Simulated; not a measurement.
Defect migration in Cu3Pt (Pm-3m): Cu vacancy, neutral cell. All values below come from PBE, PAW (plane waves to 420 eV).

Cell of 32 host sites held at the relaxed PBE lattice; a 2×2×2 k-point mesh shifted by half a step; Fermi-Dirac width 0.10 eV, spin-restricted; finite-size errors left in. Energies are static. Spin-orbit coupling is left out. Forms of the defect that were not tried may lie lower.

Barriers: single points on a 4×4×4 k-point mesh shifted by half a step at the bands' geometries (they differ from the bands' own by up to 0.22 eV, and are uncertain by about as much).

Relaxed starting cell (atoms counted from 1):

```yaml
crystal:
  lattice:
    - [7.45557, 0.00000, 0.00000]
    - [0.00000, 7.45557, 0.00000]
    - [0.00000, 0.00000, 7.45557]
  atoms:
    - { symbol: Cu, position: [0.99964, 0.24955, 0.75265] }
    - { symbol: Cu, position: [0.99943, 0.74951, 0.25261] }
    - { symbol: Cu, position: [0.99956, 0.74963, 0.75258] }
    - { symbol: Cu, position: [0.49957, 0.24952, 0.25264] }
    - { symbol: Cu, position: [0.49937, 0.24949, 0.75261] }
    - { symbol: Cu, position: [0.49962, 0.74950, 0.25257] }
    - { symbol: Cu, position: [0.49951, 0.74951, 0.75262] }
    - { symbol: Cu, position: [0.24778, 0.00140, 0.25261] }
    - { symbol: Cu, position: [0.24921, 0.00069, 0.75263] }
    - { symbol: Cu, position: [0.24763, 0.49757, 0.25260] }
    - { symbol: Cu, position: [0.24925, 0.49843, 0.75265] }
    - { symbol: Cu, position: [0.75136, 0.00177, 0.25264] }
    - { symbol: Cu, position: [0.74982, 0.00050, 0.75261] }
    - { symbol: Cu, position: [0.75145, 0.49712, 0.25269] }
    - { symbol: Cu, position: [0.74978, 0.49856, 0.75259] }
    - { symbol: Cu, position: [0.24762, 0.24957, 0.00494] }
    - { symbol: Cu, position: [0.24781, 0.24960, 0.50043] }
    - { symbol: Cu, position: [0.24918, 0.74949, 0.00364] }
    - { symbol: Cu, position: [0.24921, 0.74951, 0.50153] }
    - { symbol: Cu, position: [0.75128, 0.24945, 0.00439] }
    - { symbol: Cu, position: [0.75126, 0.24947, 0.50094] }
    - { symbol: Cu, position: [0.74979, 0.74954, 0.00375] }
    - { symbol: Cu, position: [0.74985, 0.74955, 0.50142] }
    - { symbol: Pt, position: [0.99949, 0.00218, 0.00531] }
    - { symbol: Pt, position: [0.99960, 0.00223, 0.49996] }
    - { symbol: Pt, position: [0.99942, 0.49690, 0.00522] }
    - { symbol: Pt, position: [0.99953, 0.49689, 0.50005] }
    - { symbol: Pt, position: [0.49947, 0.99987, 0.00295] }
    - { symbol: Pt, position: [0.49951, 0.99982, 0.50225] }
    - { symbol: Pt, position: [0.49954, 0.49914, 0.00299] }
    - { symbol: Pt, position: [0.49954, 0.49922, 0.50224] }
```

End state 1 differs by these moves (Å; atoms that move under 0.08 Å are left out):

| atom | element | Δx | Δy | Δz |
|---|---|---|---|---|
| 14 | Cu | 1.83 | -1.83 | 0.00 |

### Question
Predict the forward and backward barriers to end state 1 from PBE, PAW.

### Answer
forward 0.76 eV, backward 0.76 eV; at the saddle point atom 14 has neighbours 2 Cu at 2.37, 2 Cu at 2.72, 2 Cu at 3.06; 2 Pt at 2.49 Å. The saddle point's order was not checked, and it lies on a symmetry element of the cell, where a band can be held.

End state 2 differs by these moves (Å; atoms that move under 0.08 Å are left out):

```
atom  element    Δx     Δy     Δz
----  -------  ----  -----  -----
24         Pt  0.00   1.77   1.77
25         Pt  0.00  -0.07   0.06
26         Pt  0.00   0.06  -0.07
```

### Question
What is the computed forward and backward barriers to end state 2 (PBE, PAW)?

### Answer
forward 1.24 eV, backward 0.76 eV; at the saddle point atom 24 has neighbours 4 Cu at 2.47, 2 Cu at 2.90; 2 Pt at 2.88 Å. The saddle point's order was not checked, and it lies on a symmetry element of the cell, where a band can be held.
